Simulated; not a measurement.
Structure of amorphous Al44O66 on silicon (001) (periodic cell): The first 72 atoms are the crystal; the cell repeats, so the film has two interfaces. The lateral cell is the crystal's; the film's thickness and make-up were set by hand, and it can trade atoms with the crystal's faces. Levels at the Fermi energy are partly filled. No test for moments was run.

The film was packed at random, melted and quenched on the CHGNet potential while the crystal's atoms were held, annealed with the faces free, and all was then relaxed with DFT. O atoms were pushed apart under 1.9 Å during the dynamics, to hinder bonds among them. The hot cell started wider than the set density and was brought back towards it in steps. It is the lowest in DFT energy of 4 quenches. It is a model cell: composition and starting density were chosen by hand. No dispersion term was used.

```xyz
182
Lattice="10.9400 0.0000 0.0000 0.0000 10.9400 0.0000 0.0000 0.0000 23.6166" Properties=species:S:1:pos:R:3 pbc="T T T"
Si     1.8567     4.7713     0.3499
Si     4.0171     1.5488     0.1363
Si     1.2297     9.4591     0.3682
Si     4.1974     7.0557     0.7968
Si     7.2293     4.4399     0.3683
Si     9.9125     1.6984     0.1803
Si     6.4282     9.1728     0.6190
Si     8.4288     6.4812    23.5670
Si    10.8892     0.0344     1.6023
Si     2.7284     2.8976     1.5625
Si     0.0953     5.8373     1.4491
Si     2.7289     8.4474     1.8879
Si     5.4111     0.1467     1.5509
Si     8.3954     2.8467     1.6130
Si     5.5835     5.4305     1.7864
Si     8.0603     8.0381     1.7764
Si     1.3440     1.4687     2.9371
Si     4.1469     4.0699     3.0573
Si     1.4087     6.9371     3.0783
Si     4.1527     9.7973     3.1170
Si     6.9358     1.4116     2.8890
Si     9.7258     4.3067     2.8844
Si     6.8011     6.7961     3.2645
Si     9.5251     9.5589     2.9564
Si     0.0246     2.8678     4.3057
Si     2.7149     0.1453     4.4059
Si     0.0089     8.2759     4.3896
Si     2.7505     5.5056     4.3830
Si     5.5363     2.6728     4.3555
Si     8.1777     0.0018     4.3348
Si     5.4515     8.3043     4.4602
Si     8.3168     5.4582     4.4391
Si     1.3893     4.1436     5.7449
Si     4.1392     1.3696     5.7923
Si     1.3757     9.6565     5.7492
Si     4.0669     6.9119     5.7552
Si     6.8894     4.0468     5.7059
Si     9.5791     1.4233     5.6368
Si     6.8595     9.6177     5.8037
Si     9.6652     6.8711     5.7765
Si    10.9214     0.0713     7.0676
Si     2.7191     2.7370     7.0752
Si     0.0639     5.4955     7.1851
Si     2.7025     8.2634     7.1699
Si     5.4375    10.8961     7.2099
Si     8.2076     2.6777     7.1039
Si     5.4733     5.4559     6.9710
Si     8.3037     8.2486     7.0871
Si     1.2960     1.4423     8.4684
Si     4.1136     4.0776     8.3492
Si     1.4464     6.8537     8.6063
Si     4.0382     9.5574     8.6463
Si     6.8890     1.2714     8.4991
Si     9.5598     4.0936     8.4479
Si     6.8988     6.7867     8.2567
Si     9.6398     9.6275     8.4919
Si    10.8593     2.7930     9.8816
Si     2.6127     0.1511     9.9388
Si     0.0029     8.1690     9.9754
Si     2.8814     5.4279     9.8644
Si     5.4763     2.7071     9.6631
Si     8.3023     0.0022     9.9415
Si     5.5731     8.0026     9.7349
Si     8.1324     5.4324     9.7237
Si     1.5734     3.9351    11.0817
Si     4.2062     1.4082    11.2020
Si     0.9710     9.9550    11.2882
Si     4.9590     5.9903    10.9109
Si     6.6047     4.2103    11.0765
Si     9.7105     1.3533    11.4868
Si     7.3857     8.9451    10.9136
Si     9.0629     7.1435    11.0688
Al     1.2117     4.8263    19.3368
Al     2.3455     1.7608    19.4513
Al     8.3506     3.6429    16.3422
Al     4.4965     2.9891    13.1877
Al     2.2580     6.3724    21.7327
Al     9.6631     2.0784    18.0178
Al     4.3963     8.6413    15.1695
Al     0.0796     6.3057    12.3312
Al     8.9635     0.0859    15.8949
Al     4.7879     0.9467    21.3097
Al     7.1492     6.1987    21.4819
Al     6.3937     3.3349    21.8773
Al     8.2171     1.4057    20.9635
Al     4.2670     7.3445    17.7932
Al     0.1858     4.5802    17.0429
Al     8.7390    10.2519    19.0743
Al     5.8694     0.4367    15.1886
Al     5.5779     4.6837    17.4011
Al     6.7332     9.3890    21.2440
Al     1.6874     8.0918    16.8254
Al     3.0339     4.9986    15.1304
Al     7.1836     7.6571    13.7953
Al     0.6037     8.7409    20.2641
Al     4.2655     6.7382    13.0214
Al     3.8725     8.9350    20.5594
Al    10.1160     8.4428    17.6776
Al     7.2093     2.6323    13.1999
Al     2.1058     8.3379    13.6818
Al     6.1256     4.7383    14.5736
Al     4.5334     1.6252    17.9915
Al     5.6553     9.6458    17.8175
Al     1.5872    10.7673    21.8776
Al     8.3870     6.3012    15.9491
Al     1.4000     2.9790    13.2922
Al    10.6257     7.6811    23.1039
Al     0.4447     0.3973    13.7001
Al     5.0335     9.6831    12.6809
Al     9.0264     4.2899    19.9141
Al     0.8824     3.1052    21.4445
Al     1.6658     2.3659    16.3381
Al     8.0755     7.4965    19.2013
Al     4.4032     5.8300    20.2604
Al    10.2397     8.5579    14.6287
Al     9.3044     9.9990    22.3033
O      1.6693     4.5817    22.2921
O      4.0369     1.2061    19.6864
O      9.6785     4.9323    16.0049
O      4.6989     4.9661    15.8629
O      4.3368     8.8161    18.8391
O      2.5946     8.8451    15.4036
O      7.1808     9.4328    18.6035
O      5.0633     5.9728    18.5840
O      9.5588     8.5704    19.4635
O      2.2549     9.5737    20.6392
O      8.6224     7.9559    14.8588
O      1.6895     4.2014    16.0568
O      9.1158     1.0882    19.3489
O      0.2871     2.6374    17.4409
O      4.8420     2.4711    22.5857
O      3.3279     0.6054    22.4917
O     10.7364     4.1781    20.3875
O      8.1470    10.3751    20.7910
O      8.8844     3.6439    18.2428
O      0.7136     4.6614    12.6597
O      5.1257    10.0729    21.1190
O      8.9050     1.8139    16.4328
O      2.8012     6.7991    17.0921
O      3.0059     6.1263    23.4573
O      1.5193     9.9845    12.9837
O      0.7451     7.3342    21.4874
O      5.4322     3.0642    17.9083
O      6.7529     8.9590    12.5826
O      2.1077     3.3975    19.8637
O      6.8171     7.7533    20.5595
O      9.0555     0.9029    22.5445
O      0.4144     7.6630    13.5443
O      5.2492     8.1171    23.6128
O      0.0920     2.5779    22.9765
O     10.5213    10.7726    11.8173
O      5.2713     8.3285    16.6662
O      7.3912    10.6409    15.3840
O      8.4615     1.6515    12.5377
O      2.9984     3.5341    14.0334
O      0.0028     1.9158    12.8527
O      0.0468     8.0118    16.1513
O      0.9006     8.5380    18.4245
O      8.6934     7.2492    17.4992
O      1.4007     1.5526    14.8016
O      7.4847     3.4449    14.7778
O      7.1811     5.0511    16.7556
O      7.3361     9.5818    22.8877
O     10.8195    10.0748    21.2399
O      6.4431     1.5827    21.0525
O      3.6429     8.4862    12.7187
O      5.6989     1.7822    14.0327
O      7.3998     5.9879    14.3697
O      5.7348     4.9728    21.0995
O      5.4079     7.5030    14.2311
O      2.5893     5.7864    20.0342
O      5.2552     0.2899    17.0324
O      8.1703     3.2476    21.0514
O      2.7528     1.7001    17.6048
O      1.3101     1.3338    20.8489
O     10.2235    10.3795    14.7117
O      8.2811     5.8836    20.0312
O      3.9421     7.2989    21.2438
O      5.1326     0.0629    11.6140
O      4.8388    10.1683    14.4122
O      2.8377     6.4675    14.0991
O      9.5419    10.1786    17.4025
```

All values below come from PBE, scalar-relativistic without spin-orbit coupling (plane waves to 420 eV, PAW). Sampling: a 2×2×1 Γ-centred mesh; Fermi-Dirac width 0.05 eV; no spin polarisation. On the 2D mesh stress components reach 1.0 GPa and force components 0.12 eV/Å. The crystal spans z = 23.6 to 11.5 Å across the cell's face (c = 23.6 Å).

Cooling (nominally 960 K/ps over its main leg) ran many orders faster than in experiment, which tends to leave more defects and strain. One small periodic cell is one sample of the glass; other quenches scatter about these values.

log10 of the states by slice (weights in the atoms' Voronoi cells, binned by the atoms' height, so slices without atoms are blank; states per eV and 1 Å slice, plus 0.01; Gaussian width 0.15 eV), x = z in Å, y = E - EF in eV:

```
|887888088788777677777777|
|887888088788777667676767|
|887888088788677667666767|
|887888088788676566666667|
|887788088678666556666667|
|787788088678676556555667|
|776777077678666556555556|
|676676066567555445544556|
|564565055455544333333455|
|663455056456654222223566|
|442333034345543111111344|
|442344055546356331101334|
|664566066667566331113556|
|675676077678565221113556|
|775677077677565221113455|
|786788088778665321113566|
|887788088788665322123567|
|887888088788665334244567|
|787788088788665357365567|
|787888089788665456365567|
|787888089788665323133567|
|787899098788665422123667|
|787888088778766633226667|
|787888088778778754348767|
|787888088778878966547877|
|787788088678878978757988|
|787788088678879889968988|
|786788087678888889979988|
|776677077678889889879988|
|775676077678989899989988|
|775666067678889899989988|
|775676077668889899989988|
|775677077667889899889988|
|775677077667889899889988|
```
Scale: ten equal steps from -2.000 (start of '0') to 1.068 (end of '9'), in the order '0123456789'; x runs from 0.492 to 23.1, y from -6.00 (bottom) to 2.25 (top).

The film has filled gap states; no band offsets are read from this model.
